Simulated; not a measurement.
Amorphous cells of 8 compositions: the gap between the highest filled and lowest empty level at the zone centre, by PBE and by a single point of r2SCAN on the same geometry (PBE, scalar-relativistic without spin-orbit coupling (plane waves to 420 eV, PAW); r2SCAN at 500 eV). The networks come from melt-quench runs on the CHGNet potential at compositions and starting densities chosen by hand, with anions pushed apart in the CHGNet dynamics, and DFT then relaxed them. The cells are small and were quenched far faster than real films, so single cells scatter. Defect or tail levels can set these gaps. The rows are the first to finish with both values and no moments.

| cell | PBE gap x (eV) | r2SCAN gap y (eV) |
|---|---|---|
| A (Si24O18C12N12H6, 2.25 g/cm3) | 0.74 | 0.86 |
| B (Si18B8C12N26, 2.20 g/cm3) | 0.77 | 0.87 |
| C (Si24O30C8N6H6, 2.16 g/cm3) | 0.89 | 1.05 |
| D (Si28C16N24O4H8, 2.30 g/cm3) | 1.00 | 1.12 |
| E (Si20B10N30Hf, 2.75 g/cm3) | 1.09 | 1.30 |
| F (Si20B10N30, 2.57 g/cm3) | 1.33 | 1.54 |
| G (Si45N60, 2.89 g/cm3) | 1.76 | withheld |
| H (Si15B15N35, 2.20 g/cm3) | 2.69 | 3.08 |

**Question.** Fit a straight line through the 7 full rows and predict the withheld value for G (Si45N60, 2.89 g/cm3).

**Answer.** Means: x = 1.216, y = 1.403. Slope = Σ(Δx Δy) / Σ(Δx²) = 3.173 / 2.78 = 1.14; the r.m.s. residual is 0.024. Prediction: 1.403 + 1.14 × (1.76 − 1.216) = 2.02. The run gave 2.15, 0.13 above the line.
